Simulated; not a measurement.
Starting structure for CO on the 1x1 (110) surface of bcc W, one in a 2x2 cell, started at the site 'bridge W-W (span 3.2 Å)'.

```yaml
crystal:
  lattice:
    - [5.51535, 0.00000, 0.00000]
    - [-1.83845, 5.19992, 0.00000]
    - [0.00000, 0.00000, 26.00000]
  atoms:
    - { symbol: W, position: [0.25000, 0.25000, 0.37289] }
    - { symbol: W, position: [0.25000, 0.75000, 0.37289] }
    - { symbol: W, position: [0.75000, 0.25000, 0.37289] }
    - { symbol: W, position: [0.75000, 0.75000, 0.37289] }
    - { symbol: W, position: [0.00000, 0.00000, 0.45653] }
    - { symbol: W, position: [0.00000, 0.50000, 0.45653] }
    - { symbol: W, position: [0.50000, 0.00000, 0.45653] }
    - { symbol: W, position: [0.50000, 0.50000, 0.45653] }
    - { symbol: W, position: [0.25000, 0.25000, 0.54347] }
    - { symbol: W, position: [0.25000, 0.75000, 0.54347] }
    - { symbol: W, position: [0.75000, 0.25000, 0.54347] }
    - { symbol: W, position: [0.75000, 0.75000, 0.54347] }
    - { symbol: W, position: [0.00000, 0.00000, 0.62711] }
    - { symbol: W, position: [0.00000, 0.50000, 0.62711] }
    - { symbol: W, position: [0.50000, 0.00000, 0.62711] }
    - { symbol: W, position: [0.50000, 0.50000, 0.62711] }
    - { symbol: C, position: [0.25000, 0.25000, 0.72327] }
    - { symbol: O, position: [0.25000, 0.25000, 0.76750] }
```

Calculation: PBE (plane waves to 420 eV, PAW).

Model: 18-atom slab, 6.6 Å thick at the start under the adsorbate (thin: gaps and levels are the slab's own), 6x6x1 mesh, Fermi-Dirac 0.1 eV, dipole correction, 8 atoms held, the rest relaxed; symmetry of the start imposed; no spin, no spin-orbit, no U, no dispersion correction. Held atoms (counted from 1): 1, 2, 3, 4, 5, 6, 7, 8.

Q: Which atoms move most when this structure relaxes, how far, and what energy is gained?

A: the energy falls by 1.60 eV. At the end it is bonded to 4 W. In PBE it is, or lies within 0.03 eV of, the lowest of the starts that converged. Moves over a fifth of the largest (Å, atoms counted from 1):

```tsv
atom	Δx	Δy	Δz
C17	0.00	0.00	-1.04
O18	0.00	0.00	-0.98
```

Path of the relaxation:

```
step  E − E_final (eV)  largest force component (eV/Å)
----  ----------------  ------------------------------
1                1.596                           0.530
2                1.301                           2.016
3                1.019                           3.161
4                0.659                           3.412
6                0.014                           0.266
7                0.002                           0.121
8                0.000                           0.024
9                0.000                           0.024
```
